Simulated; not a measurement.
A calculation on L1₂ (Cu3Au-type) Pt₃Co returned lattice constant a 3.945 Å, bulk modulus 180 GPa, magnetic moment 2.42 μB.

Which level of theory produced these numbers?
(A) r²SCAN0
(B) B3LYP (VWN-RPA form)
(C) PBE-D4
(D) PBEsol-D3(BJ)

B, B3LYP (VWN-RPA form)

The others give: r²SCAN0 3.878 Å, 242 GPa, 2.56 μB; PBEsol-D3(BJ) 3.795 Å, 290 GPa, 1.86 μB; PBE-D4 3.849 Å, 249 GPa, 1.96 μB.

Unless a cell is named, each level is at its own relaxed cell (B3LYP (VWN-RPA form) 15.35, PBE-D4 14.25, PBEsol-D3(BJ) 13.66, r²SCAN0 14.58 Å³/atom).

Spin-polarised runs: r²SCAN0 (parallel moments), PBEsol-D3(BJ) (parallel moments), PBE-D4 (parallel moments), B3LYP (VWN-RPA form) (parallel moments).

The program's density-functional and Hartree–Fock values are scalar-relativistic unless marked +SOC, with PAW data made under PBE.
